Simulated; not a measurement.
H on the 1x1 (100) surface of rock-salt TiN (cut with top plane N + Ti), one in a 1x1 cell, energies for each (9.0 Å²). Energies are against ½ H2(g), without zero-point or thermal terms; each row is named by its start.

Host crystal: rock-salt TiN, a metal or without a clear band gap (PBE).

Method: PBE (plane waves to 420 eV, PAW).

Set-up: 9 atoms, 6.5 Å thick at the start under the adsorbate (thin: gaps and levels are the slab's own); mesh 10x10x1; 0.1 eV smearing; dipole correction on; 4 atoms held, the rest relaxed; each run with such symmetry as its start has; no spin, no spin-orbit, no U, no dispersion correction.

A negative adsorption energy means that the adsorbate is more stable on the surface than in its reference. Starts that drift may end in the same place. Heights count from the host atoms within 0.3 Å of the top one.

```json
[
 {"starting site": "top N", "E_ads (eV)": "0.85", "height (Å)": "1.04", "nearest host atom (Å)": "N 1.04", "bonded to": "N", "Δ work function (eV)": "-0.87", "lateral drift (Å)": "0.0"},
 {"starting site": "top Ti", "E_ads (eV)": "0.78", "height (Å)": "1.79", "nearest host atom (Å)": "Ti 1.70", "bonded to": "Ti", "Δ work function (eV)": "4.18", "lateral drift (Å)": "0.0"},
 {"starting site": "hollow N-N-Ti-Ti", "E_ads (eV)": "0.86", "height (Å)": "1.33", "nearest host atom (Å)": "Ti 2.01", "bonded to": "2 Ti", "Δ work function (eV)": "2.64", "lateral drift (Å)": "0.0"},
 {"starting site": "bridge N-Ti (span 2.1 Å)", "E_ads (eV)": "0.75", "height (Å)": "1.74", "nearest host atom (Å)": "Ti 1.72", "bonded to": "Ti", "Δ work function (eV)": "3.83", "lateral drift (Å)": "0.6"}
]
```
